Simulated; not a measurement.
Start from V₂O₃ in the corundum structure (space group R-3c, No. 167; a = 4.775 Å, c = 14.234 Å (hexagonal axes); ferromagnetic).

All numbers come from PBEsol, PAW, 420 eV (no spin-orbit coupling), earlier PAW set.

Base values:

* **Volume per atom**: 9.37 Å³
* **Largest site moment**: 0.80 μB

Now apply this change: cell and atoms relaxed at a pressure of 9 GPa.

**Question.** Predict the new volume per atom and largest site moment.

**Answer.** The volume per atom falls by 0.31 Å³, from 9.37 Å³ to 9.06 Å³; the largest site moment stays essentially unchanged (0.80 μB against 0.76 μB).

The magnetic state is the one reached from the starting moments; the real material's order can differ, and small cells can't hold many antiferromagnetic ones. Load acts through the strain it causes; cell and atoms are relaxed under it. No phonon test of stability was made. No other phases were tried under pressure. No Hubbard U is applied, and correlation can decide whether such a compound is a metal. The base started in P-1 and relaxed to R-3c at this level.
